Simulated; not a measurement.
The starting structures come from a database of crystals and need not be the phases stable at ambient conditions.

By PBEsol, the system below comes out a metal.

Input:

```xyz
7
Lattice="4.2357 0.0000 0.0000 0.0000 4.2357 0.0000 0.0000 0.0000 4.1526" Properties=species:S:1:pos:R:3 pbc="T T T"
La     0.0000     0.0000     0.0000
B      0.8466     2.1178     2.0763
B      3.3890     2.1178     2.0763
B      2.1178     0.8466     2.0763
B      2.1178     3.3890     2.0763
B      2.1178     2.1178     3.3226
B      2.1178     2.1178     0.8300
```

Space group of this cell: P4/mmm. The cell is strained (lengths across the current scaled by 1.02, ions clamped); by PBEsol its mean pressure is -9.1 GPa.

The current flows along the normal of the first two printed cell vectors, the (001) (indices of the unstrained crystal) plane of the conventional cell. No spin-orbit coupling; the value is a mean over 0.1 eV about the Fermi level.

### Question
Compute, with PBEsol, the ballistic conductance per area.

### Answer
0.46 × 10¹⁵ S/m² for both spins.
